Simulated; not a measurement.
SiC (zinc blende, 3C), cut as [112] wire, round, centred on bond, 0.71 nm across, surface passivated with hydrogen; geometry relaxed with PBE. The relaxation kept the symmetry of its start, so a lower minimum of less symmetry isn't excluded. The period along the axis is held at the bulk value. With PBE the gap on the k-mesh of the run is 3.80 eV. k-points: Γ-centred 1×1×5 mesh; occupations: Fermi-Dirac, 0.020 eV; spin polarisation not allowed. Scalar-relativistic, no spin-orbit coupling.

Q: What gap does HSE06 give on the same geometry and mesh?

A: 4.86 eV, wider by 1.06 eV.
